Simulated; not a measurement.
The parent structure is SnO2 in the rutile structure (space group P4_2/mnm, No. 136; a = 4.8276 Å, c = 3.2381 Å). Axes: x, y, z lie along a, b, c of the conventional cell.

All numbers come from PBE (plane waves to 420 eV, PAW, without spin-orbit coupling).

Now apply this change: a pure shear with ε_xz = ε_zx = 0.0200, atoms relaxed at fixed cell.

Problem. Predict the stress tensor and what it implies for the stiffness.

Solution. Stress of the strained cell less that of the base (GPa, compression positive):
```
   0.16    0.00   -3.37
   0.00    0.16    0.00
  -3.37    0.00    0.04
```

Then −Δσ/γ with γ = 2ε = 0.0400 gives secant stiffness values (nonlinear terms included at this strain): C55 ≈ 84 GPa.

As a check, the harmonic strain energy −½ V₀ Δσ:ε is 5.3 meV/atom; the computed energy rise is 5.3 meV/atom.

No phonon test of stability was made.

The program is a quantum-chemistry and plane-wave code.
